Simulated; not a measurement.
Subject: the surface energy of the TaC(100) slab, the mean of its two faces. Reaction: 6 TaC (rock salt) → cell A.

Cell A: a slab of TaC (rock salt, Fm-3m) cut along (100), 12 atoms, oblique cell of 3.16 × 4.48 Å (10.0 Å²), symmetry P4/nmm within 0.02 Å, 11.3 Å thick under 16 Å of vacuum, in-plane vectors held at the crystal's; planes from bottom to top: TaC × 6; all atoms within 0.5 Å of the crystal's sites, in a cell too small to show a reconstruction; spin state with PBE: run without spin, k-point mesh 13×9×1.
```xyz
12
Lattice="3.1649 0.0000 0.0000 -3.1649 3.1649 0.0000 0.0000 0.0000 27.1896" Properties=species:S:1:pos:R:3 pbc="T T T"
C      0.0000     0.0000     7.9412
C     -1.5824     1.5824    10.2191
C      0.0000     0.0000    12.5030
C     -1.5824     1.5824    14.6866
C      0.0000     0.0000    16.9705
C     -1.5824     1.5824    19.2484
Ta     0.0000     0.0000    10.2812
Ta    -1.5824     1.5824     8.1412
Ta     0.0000     0.0000    14.7440
Ta    -1.5824     1.5824    12.4455
Ta     0.0000     0.0000    19.0484
Ta    -1.5824     1.5824    16.9083
```

Reference: TaC (rock salt, Fm-3m), 2 atoms in the cell, the relaxed perfect crystal repeated, atoms not moved again, k-point mesh 13×9×13 on the run's own vectors.

Computed with an electronic-structure code (plane waves, PAW), its PAW set soft_1, cutoff 420 eV, 500 eV for r2SCAN. The structures are at rest with PBE, within the held lattices; other levels are single points on them. Neutral cells; Fermi-Dirac smearing of at most 0.05 eV in the solids, energies taken to zero width. The lattices are those relaxed with PBE, so at other levels the solids can be strained, which adds to the spread. A dispersion term (D3(BJ), or D4 for r2SCAN) was computed beside these levels and is taken off wherever the name lacks it. Space groups of crystals are read within 0.01 Å. No zero-point or thermal terms. Cells are local rest points, mostly with their start's symmetry. Spin-orbit coupling is left out. No correction for cell size.

### Question
Give the value at the level PBE.

### Answer
1.49 J/m², for 6 TaC (rock salt) → cell A.

### Question
What do the other levels give, and how wide is the spread?

### Answer
```csv
Level,value (J/m²),less PBE
r2SCAN,1.62,0.13
```

The levels shown span 0.13 J/m², from PBE (1.49) to r2SCAN (1.62).

The program is a first-principles code.
